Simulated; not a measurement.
Structure of amorphous Si66N88 on silicon (001) (periodic cell): Atoms 1 to 72 are the crystal's; the lateral cell is the crystal's, and c was relaxed.

```
CELL_PARAMETERS angstrom
     11.60362     0.00000     0.00000
      0.00000    11.60362     0.00000
      0.00000     0.00000    25.15830
ATOMIC_POSITIONS crystal
  Si 0.17707 0.95525 0.99892
  Si 0.16620 0.34335 0.00680
  Si 0.18325 0.67440 0.01173
  Si 0.51588 0.98408 0.00790
  Si 0.47804 0.38052 0.00965
  Si 0.50317 0.69886 0.00203
  Si 0.83666 0.98003 0.01139
  Si 0.77789 0.36053 0.00566
  Si 0.82748 0.63867 0.02080
  Si 0.00909 0.96661 0.05911
  Si 0.94510 0.29967 0.05188
  Si 0.00838 0.65326 0.05978
  Si 0.33903 0.99006 0.05626
  Si 0.32798 0.32082 0.06374
  Si 0.34738 0.67014 0.06508
  Si 0.67275 0.02652 0.06237
  Si 0.63478 0.36697 0.07030
  Si 0.65815 0.67776 0.06745
  Si 0.98611 0.14528 0.10981
  Si 0.99230 0.47700 0.10717
  Si 0.01119 0.81501 0.11768
  Si 0.33474 0.15605 0.11441
  Si 0.33598 0.49580 0.11569
  Si 0.34165 0.83609 0.11839
  Si 0.65535 0.18801 0.11608
  Si 0.65749 0.52094 0.12673
  Si 0.66725 0.85474 0.11621
  Si 0.15940 0.16954 0.16079
  Si 0.15885 0.50471 0.16207
  Si 0.17475 0.84074 0.17155
  Si 0.49705 0.17386 0.17246
  Si 0.49092 0.50806 0.17734
  Si 0.50385 0.85083 0.17454
  Si 0.82433 0.16136 0.16713
  Si 0.83375 0.50113 0.17205
  Si 0.83902 0.83140 0.16614
  Si 0.16480 0.01658 0.22106
  Si 0.17756 0.33864 0.21378
  Si 0.15590 0.67040 0.22018
  Si 0.48935 0.01777 0.23086
  Si 0.51875 0.33835 0.22774
  Si 0.49254 0.67957 0.22604
  Si 0.82853 0.99416 0.22003
  Si 0.83793 0.32490 0.22218
  Si 0.82781 0.67454 0.22492
  Si 0.99888 0.01584 0.27336
  Si 0.01185 0.33492 0.26827
  Si 0.99450 0.68484 0.27877
  Si 0.31906 0.04080 0.28433
  Si 0.34358 0.33669 0.27038
  Si 0.31767 0.68248 0.27449
  Si 0.66219 0.97077 0.27288
  Si 0.68582 0.33301 0.28713
  Si 0.66100 0.66015 0.28047
  Si 0.02172 0.17802 0.32999
  Si 0.99293 0.50147 0.31877
  Si 0.00432 0.86128 0.33228
  Si 0.39081 0.13891 0.37340
  Si 0.36241 0.51403 0.32226
  Si 0.29106 0.85297 0.32819
  Si 0.66329 0.22795 0.37066
  Si 0.77211 0.50600 0.31940
  Si 0.57855 0.82254 0.32494
  Si 0.20904 0.23408 0.35849
  Si 0.18876 0.44220 0.36156
  Si 0.11853 0.80023 0.43382
  Si 0.55054 0.32452 0.44217
  Si 0.51553 0.57175 0.39954
  Si 0.50236 0.84363 0.41873
  Si 0.90084 0.14596 0.40505
  Si 0.74752 0.58368 0.40429
  Si 0.86132 0.85237 0.43817
  Si 0.01011 0.87978 0.70412
  Si 0.14253 0.99406 0.79321
  Si 0.53677 0.52824 0.88012
  Si 0.67303 0.25850 0.54575
  Si 0.73881 0.97234 0.35945
  Si 0.03641 0.62907 0.72947
  Si 0.10218 0.43524 0.80557
  Si 0.93755 0.71698 0.91135
  Si 0.52081 0.25195 0.81118
  Si 0.16833 0.08684 0.68812
  Si 0.91837 0.62308 0.46550
  Si 0.05011 0.82566 0.82104
  Si 0.40648 0.26116 0.52845
  Si 0.80062 0.93165 0.85627
  Si 0.31191 0.46309 0.94726
  Si 0.86515 0.79423 0.54982
  Si 0.40689 0.38286 0.71093
  Si 0.18770 0.38632 0.55516
  Si 0.43637 0.69352 0.90841
  Si 0.83079 0.36318 0.58953
  Si 0.23029 0.71861 0.91762
  Si 0.45676 0.76720 0.62847
  Si 0.02784 0.15087 0.95235
  Si 0.18069 0.46688 0.66848
  Si 0.28735 0.96620 0.48538
  Si 0.42927 0.80659 0.72322
  Si 0.71043 0.79693 0.60959
  Si 0.70632 0.98929 0.53805
  Si 0.29266 0.59905 0.75182
  Si 0.65477 0.45096 0.77385
  Si 0.97290 0.45654 0.65285
  Si 0.47173 0.04238 0.58389
  Si 0.81194 0.36306 0.46155
  Si 0.89739 0.15874 0.52072
  Si 0.25423 0.61370 0.57800
  Si 0.14637 0.55577 0.47190
  Si 0.31996 0.82455 0.82844
  Si 0.77398 0.55494 0.92823
  Si 0.26775 0.90686 0.61727
  Si 0.82606 0.03681 0.64152
  Si 0.89871 0.51132 0.82556
  Si 0.47105 0.18072 0.92997
  Si 0.27719 0.19412 0.95925
  Si 0.72288 0.84011 0.96188
  Si 0.85020 0.10309 0.90130
  Si 0.38160 0.44668 0.82334
  Si 0.36346 0.72513 0.48248
  Si 0.34012 0.46878 0.46853
  Si 0.91521 0.25589 0.84495
  Si 0.08725 0.81679 0.61299
  Si 0.01386 0.57403 0.57253
  Si 0.21570 0.12137 0.56817
  Si 0.59766 0.21399 0.72140
  Si 0.38381 0.03741 0.76308
  Si 0.82557 0.06478 0.75021
  Si 0.25206 0.26758 0.74940
  Si 0.66741 0.31064 0.92158
  Si 0.61318 0.00917 0.76071
  Si 0.54161 0.90791 0.91023
  Si 0.03350 0.26776 0.62179
  Si 0.99205 0.27108 0.73299
  Si 0.61164 0.40048 0.64947
  Si 0.01762 0.97682 0.51591
  Si 0.53523 0.57904 0.68633
  Si 0.48503 0.85436 0.52533
  Si 0.51102 0.59869 0.56303
  N  0.21661 0.58695 0.95422
  N  0.24517 0.81914 0.46921
  N  0.77559 0.49367 0.79737
  N  0.36179 0.14327 0.55552
  N  0.23863 0.47734 0.60437
  N  0.22054 0.47334 0.42803
  N  0.06275 0.19157 0.68050
  N  0.40997 0.53023 0.71805
  N  0.54573 0.27324 0.97088
  N  0.51459 0.22277 0.39237
  N  0.36717 0.92128 0.56360
  N  0.52821 0.72519 0.68767
  N  0.18562 0.77455 0.85586
  N  0.00483 0.88095 0.46046
  N  0.78288 0.23616 0.88406
  N  0.81771 0.50397 0.98982
  N  0.38554 0.31747 0.78349
  N  0.50839 0.12511 0.77362
  N  0.90489 0.18098 0.77753
  N  0.49024 0.92889 0.74910
  N  0.73955 0.97919 0.79547
  N  0.64254 0.48685 0.70662
  N  0.21693 0.04687 0.62730
  N  0.56534 0.84462 0.97878
  N  0.98474 0.88023 0.56989
  N  0.92008 0.83205 0.85934
  N  0.29394 0.96487 0.80601
  N  0.19644 0.80866 0.97367
  N  0.56769 0.76834 0.57951
  N  0.63899 0.87317 0.38698
  N  0.51230 0.29947 0.67940
  N  0.52677 0.49183 0.81323
  N  0.74679 0.13126 0.52969
  N  0.56023 0.98376 0.52963
  N  0.12231 0.67971 0.58699
  N  0.16084 0.02836 0.51946
  N  0.28546 0.12906 0.73045
  N  0.91189 0.65288 0.53330
  N  0.73234 0.94663 0.60536
  N  0.16587 0.08365 0.95731
  N  0.06144 0.65703 0.44472
  N  0.82461 0.70772 0.42936
  N  0.79447 0.88982 0.50077
  N  0.78980 0.70580 0.95649
  N  0.63300 0.30159 0.77380
  N  0.54308 0.27640 0.50961
  N  0.12102 0.30257 0.77432
  N  0.44222 0.83178 0.87379
  N  0.98967 0.15935 0.88527
  N  0.47157 0.45100 0.44022
  N  0.18063 0.59604 0.70670
  N  0.14333 0.84224 0.36684
  N  0.38144 0.66571 0.59614
  N  0.88426 0.96771 0.70297
  N  0.87586 0.59192 0.88274
  N  0.54673 0.52022 0.62151
  N  0.03939 0.26842 0.99800
  N  0.12027 0.97357 0.72437
  N  0.31011 0.36240 0.51422
  N  0.26791 0.35501 0.69433
  N  0.69421 0.30668 0.61349
  N  0.68689 0.88206 0.89640
  N  0.87531 0.90663 0.37195
  N  0.45720 0.69109 0.43030
  N  0.36173 0.85310 0.66492
  N  0.98040 0.38840 0.84428
  N  0.85212 0.49899 0.44219
  N  0.34810 0.73558 0.77168
  N  0.76285 0.37075 0.52573
  N  0.89501 0.07895 0.96645
  N  0.15301 0.25362 0.57905
  N  0.43628 0.84460 0.35293
  N  0.39948 0.46044 0.89139
  N  0.22996 0.33625 0.94130
  N  0.68996 0.09707 0.71395
  N  0.02166 0.77226 0.75411
  N  0.54174 0.23882 0.87589
  N  0.65720 0.46749 0.90992
  N  0.02066 0.55361 0.78767
  N  0.28295 0.59671 0.50407
  N  0.32085 0.20086 0.30637
  N  0.75606 0.11255 0.38458
  N  0.92548 0.24931 0.57592
  N  0.25010 0.50452 0.80414
  N  0.50752 0.03697 0.94088
  N  0.90414 0.24155 0.45959
  N  0.08370 0.47852 0.52372
  N  0.69147 0.33142 0.42154
```

Method: PBE, scalar-relativistic without spin-orbit coupling (plane waves to 420 eV, PAW).

The film was packed at random, melted and quenched on the CHGNet potential while the crystal's atoms were held, annealed with the faces free, and all was then relaxed with DFT. N atoms were pushed apart under 1.9 Å during the dynamics, to hinder bonds among them. The hot cell started wider than the set density and was brought back towards it in steps. It is the lowest in DFT energy of 8 quenches. It is a model cell: composition and starting density were chosen by hand. No dispersion term was used.

Cut-offs for bonds: Si-Si 2.60 Å, Si-N 2.24 Å, N-N 1.70 Å. Two cations that share two anions don't count as bonded, nor two that share one unless they lie closer than Si-Si 2.38 Å.

Task: Which bonds join crystal and film, and how many per nm² of interface (two interfaces a cell)?

Result: Si-N: 51 (18.9 per nm²), Si-Si: 4 (1.5 per nm²).

Task: Give the coordination and bond lengths of the film's atoms.

Result: 
- Mean coordination of Si by anions = 3.33 (1 with 0, 1 with 1, 5 with 2, 27 with 3, 32 with 4); 32 close contacts or bonds to cations besides
- Mean coordination of N = 3.08 (1 with 2, 79 with 3, 8 with 4)
- Mean Si-N bond = 1.780 Å (spread 0.076 Å)
- Mean Si-Si bond = 2.422 Å (spread 0.080 Å)
- Bond angle at Si = mean 108.2°, spread 13.4°
- Bond angle at N = mean 115.7°, spread 17.1°
